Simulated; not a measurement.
Starting structure for GeH3 on the (111) surface of germanium (H on every top atom; a constructed slab, bottom: 1 H on 1 bottom sites), one in a cell of 57 Å², started at the site 'top H'.

```yaml
crystal:
  lattice:
    - [8.14587, 0.00000, 0.00000]
    - [-4.07294, 7.05453, 0.00000]
    - [0.00000, 0.00000, 33.00000]
  atoms:
    - { symbol: Ge, position: [0.00000, 0.00000, 0.33624] }
    - { symbol: Ge, position: [0.00000, 0.50000, 0.33624] }
    - { symbol: Ge, position: [0.50000, 0.00000, 0.33624] }
    - { symbol: Ge, position: [0.50000, 0.50000, 0.33624] }
    - { symbol: Ge, position: [0.16667, 0.33333, 0.36144] }
    - { symbol: Ge, position: [0.16667, 0.83333, 0.36144] }
    - { symbol: Ge, position: [0.66667, 0.33333, 0.36144] }
    - { symbol: Ge, position: [0.66667, 0.83333, 0.36144] }
    - { symbol: Ge, position: [0.16667, 0.33333, 0.43649] }
    - { symbol: Ge, position: [0.16667, 0.83333, 0.43649] }
    - { symbol: Ge, position: [0.66667, 0.33333, 0.43649] }
    - { symbol: Ge, position: [0.66667, 0.83333, 0.43649] }
    - { symbol: Ge, position: [0.33333, 0.16667, 0.46149] }
    - { symbol: Ge, position: [0.33333, 0.66667, 0.46149] }
    - { symbol: Ge, position: [0.83333, 0.16667, 0.46149] }
    - { symbol: Ge, position: [0.83333, 0.66667, 0.46149] }
    - { symbol: Ge, position: [0.33333, 0.16667, 0.53687] }
    - { symbol: Ge, position: [0.33333, 0.66667, 0.53687] }
    - { symbol: Ge, position: [0.83333, 0.16667, 0.53687] }
    - { symbol: Ge, position: [0.83333, 0.66667, 0.53687] }
    - { symbol: Ge, position: [0.00000, 0.00000, 0.56189] }
    - { symbol: Ge, position: [0.00000, 0.50000, 0.56189] }
    - { symbol: Ge, position: [0.50000, 0.00000, 0.56189] }
    - { symbol: Ge, position: [0.50000, 0.50000, 0.56189] }
    - { symbol: Ge, position: [0.00000, 0.00000, 0.63704] }
    - { symbol: Ge, position: [0.00000, 0.50000, 0.63704] }
    - { symbol: Ge, position: [0.50000, 0.00000, 0.63704] }
    - { symbol: Ge, position: [0.50000, 0.50000, 0.63704] }
    - { symbol: Ge, position: [0.16667, 0.33333, 0.66079] }
    - { symbol: Ge, position: [0.16667, 0.83333, 0.66079] }
    - { symbol: Ge, position: [0.66667, 0.33333, 0.66079] }
    - { symbol: Ge, position: [0.66667, 0.83333, 0.66079] }
    - { symbol: H, position: [0.00000, 0.00000, 0.28905] }
    - { symbol: H, position: [0.00000, 0.50000, 0.28905] }
    - { symbol: H, position: [0.50000, 0.00000, 0.28905] }
    - { symbol: H, position: [0.50000, 0.50000, 0.28905] }
    - { symbol: H, position: [0.16667, 0.33333, 0.70801] }
    - { symbol: H, position: [0.16667, 0.83333, 0.70801] }
    - { symbol: H, position: [0.66667, 0.33333, 0.70801] }
    - { symbol: H, position: [0.66667, 0.83333, 0.70801] }
    - { symbol: Ge, position: [0.16667, 0.33333, 0.75468] }
    - { symbol: H, position: [0.34467, 0.33333, 0.76983] }
    - { symbol: H, position: [0.16667, 0.51134, 0.76983] }
    - { symbol: H, position: [0.98866, 0.15533, 0.76983] }
```

The numbers are results of PBE (plane waves to 420 eV, PAW), not measurements.

Slab: 44 atoms, 13.8 Å thick at the start with caps and adatoms under the adsorbate (thin: gaps and levels are the slab's own); k 3x3x1, smearing 0.01 eV, dipole-corrected; 20 atoms held, the rest relaxed; symmetry of the start imposed; spin-polarised, no spin-orbit, no U, no dispersion correction. Held atoms (counted from 1): 1, 2, 3, 4, 5, 6, 7, 8, 9, 10, 11, 12, 13, 14, 15, 16, 33, 34, 35, 36.

Task: Which atoms move most when this structure relaxes, how far, and what energy is gained?

Result: the energy falls by 0.84 eV; the adsorbate took H from the surface and left as H4Ge. At the end no host atom lies within bonding distance. In PBE it is, or lies within 0.03 eV of, the lowest of the starts that converged. Moves over a fifth of the largest (Å, atoms counted from 1):

| atom | Δx | Δy | Δz |
|---|---|---|---|
| H42 | 0.00 | 0.00 | 1.58 |
| H43 | 0.00 | 0.00 | 1.58 |
| H44 | 0.00 | 0.00 | 1.58 |
| Ge41 | 0.00 | 0.00 | 1.57 |
| H37 | 0.00 | 0.00 | 1.56 |

Path of the relaxation:

```
step  E − E_final (eV)  largest force component (eV/Å)
----  ----------------  ------------------------------
1                0.842                           3.162
3                0.205                           0.439
4                0.132                           0.199
6                0.063                           0.275
7                0.023                           0.205
9                0.003                           0.063
10               0.001                           0.154
12               0.000                           0.015
```
